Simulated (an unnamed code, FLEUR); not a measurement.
An unnamed-code input for a self-consistent single point of N2 (P6_3/mmc, 4 atoms in the cell) (DFT, LDA (PW92), plane waves, PAW files made with PBE):

Unnamed-code input:
```yaml
# N2
crystal:
  lattice:
    - [4.167230, 0.000000, 0.000000]
    - [-2.083615, 3.608927, 0.000000]
    - [0.000000, 0.000000, 7.006000]
  atoms:
    - { symbol: N, position: [0.333333, 0.666667, 0.328930] }
    - { symbol: N, position: [0.666667, 0.333333, 0.671070] }
    - { symbol: N, position: [0.666667, 0.333333, 0.828930] }
    - { symbol: N, position: [0.333333, 0.666667, 0.171070] }
basis:
  ecutwfc: 420.0
kpoints:
  mp_grid: { grid: [5, 5, 3] }
hamiltonian:
  xc: lda
  pseudopotentials: { paw: { folder: ./paw }, kind: paw }
scf:
  occupations: { method: fixed }
output:
  forces: true
  eigenvalues: true
  stress: true
```

### Question
Translate this input to FLEUR.

### Answer
One input that does it (others would too):

Input of the input generator:

```
N2 FLAPW
&input film=f /
7.8749233510 0.0000000110 0.0000000000
-3.9374616850 6.8198836693 0.0000000000
0.0000000000 0.0000000000 13.2394212291
1.0
1.0 1.0 1.0

4
7 0.3333333333 0.6666666667 0.3289300000
7 0.6666666667 0.3333333333 0.6710700000
7 0.6666666667 0.3333333333 0.8289300000
7 0.3333333333 0.6666666667 0.1710700000

&comp jspins=1 /
&exco xctyp='vwn' /
&kpt div1=5 div2=5 div3=3 /
&end /
```

```xml
<?xml version="1.0" encoding="UTF-8" standalone="no"?>
<fleurInput fleurInputVersion="0.39">
   <comment>
      N2 FLAPW                                                                                            
   </comment>
   <calculationSetup>
      <cutoffs Kmax="4.7" Gmax="18.8" GmaxXC="18.8" numbands="0"/>
      <scfLoop itmax="60" minDistance="0.00001" maxIterBroyd="15" imix="Anderson" alpha="0.05" precondParam="0.0" spinf="2.0"/>
      <coreElectrons ctail="T" frcor="F" kcrel="0" coretail_lmax="0"/>
      <xcFunctional name="vwn" relativisticCorrections="F"/>
      <magnetism jspins="1"/>
      <soc l_soc="F" theta="0.0" phi="0.0" spav="F"/>
      <expertModes spex="0" secvar="F"/>
      <geometryOptimization l_f="T" forcealpha="1.0" forcemix="BFGS" epsdisp="0.00001" epsforce="0.00001"/>
      <ldaU l_linMix="F" mixParam="0.05" spinf="1.0"/>
   </calculationSetup>
   <cell>
      <bzIntegration valenceElectrons="20.0" mode="hist" fermiSmearingEnergy="0.0001">
         <kPointListSelection listName="default-1"/>
         <!-- k-points included here -->
         <xi:include xmlns:xi="http://www.w3.org/2001/XInclude" href="kpts.xml"> </xi:include>
      </bzIntegration>
      <!-- symmetry operations included here -->
      <xi:include xmlns:xi="http://www.w3.org/2001/XInclude" href="sym.xml"> </xi:include>
      <bulkLattice scale="1.0">
         <bravaisMatrix>
            <row-1>    7.8749233509999996     0.0000000110000000     0.0000000000000000</row-1>
            <row-2>   -3.9374616850000002     6.8198836693000002     0.0000000000000000</row-2>
            <row-3>    0.0000000000000000     0.0000000000000000    13.2394212290999995</row-3>
         </bravaisMatrix>
      </bulkLattice>
   </cell>
   <atomSpecies>
      <species name="Nitrogen (N)" element="N" atomicNumber="7">
         <mtSphere radius="0.97" gridPoints="339" logIncrement="0.03"/>
         <atomicCutoffs lmax="6" lnonsphr="4"/>
         <electronConfig flipSpins="F">
            <coreConfig>(1s1/2)</coreConfig>
            <valenceConfig>(2s1/2) (2p1/2) (2p3/2)</valenceConfig>
            <stateOccupation state="(2p1/2)" spinUp="0.5" spinDown="0.5"/>
            <stateOccupation state="(2p3/2)" spinUp="1.0" spinDown="1.0"/>
         </electronConfig>
         <energyParameters s="2" p="2" d="3" f="4"/>
      </species>
   </atomSpecies>
   <atomGroups>
      <atomGroup species="Nitrogen (N)">
         <relPos label="                   1">1.000/3.000 -1.000/3.000 .3289300000</relPos>
         <relPos label="                   2">-1.000/3.000 1.000/3.000 -.3289300000</relPos>
         <relPos label="                   3">-1.000/3.000 1.000/3.000 -.1710700000</relPos>
         <relPos label="                   4">1.000/3.000 -1.000/3.000 .1710700000</relPos>
         <force calculate="T" relaxXYZ="TTT"/>
      </atomGroup>
   </atomGroups>
   <output dos="F" band="F" slice="F">
      <checks vchk="F" cdinf="F"/>
      <bandDOS minEnergy="-.5*Htr" maxEnergy="0.5*Htr" sigma="0.015" storeEVData="T"/>
      <vacuumDOS vacdos="F" integ="F" star="F" nstars="0" locx1="0.0" locy1="0.0" locx2="0.0" locy2="0.0" nstm="0" tworkf="0.0"/>
      <unfoldingBand unfoldBand="F" supercellX="1" supercellY="1" supercellZ="1"/>
      <plotting iplot="0" polar="F">
         <plot TwoD="T" vec1="  1.0  0.0  0.0" vec2="  0.0  1.0  0.0" vec3="  0.0  0.0  1.0" zero="  0.0  0.0  0.0" file="plot"/>
      </plotting>
      <chargeDensitySlicing numkpt="0" minEigenval="0.0" maxEigenval="0.0" nnne="0" pallst="F"/>
      <specialOutput eonly="F"/>
      <magneticCircularDichroism mcd="F" energyLo="-10.0" energyUp="0.0"/>
   </output>
  <!-- We include the file relax.xml here to enable relaxations (see documentation) -->
  <xi:include xmlns:xi="http://www.w3.org/2001/XInclude" href="relax.xml"> <xi:fallback/> </xi:include>
</fleurInput>
```

Basis settings and potentials, where a program has them, do not carry over. Nor does the request for the stress: this FLEUR input gives the energy, eigenvalues and forces, but no stress. This input uses DFT, LDA (Vosko-Wilk-Nusair), all-electron FLAPW (FLEUR), scalar-relativistic valence. LDA parametrisations can differ slightly between programs.

The starting cell comes from a database of computed structures (which also holds hypothetical and non-ambient phases and stackings), without a prior relaxation at this level.
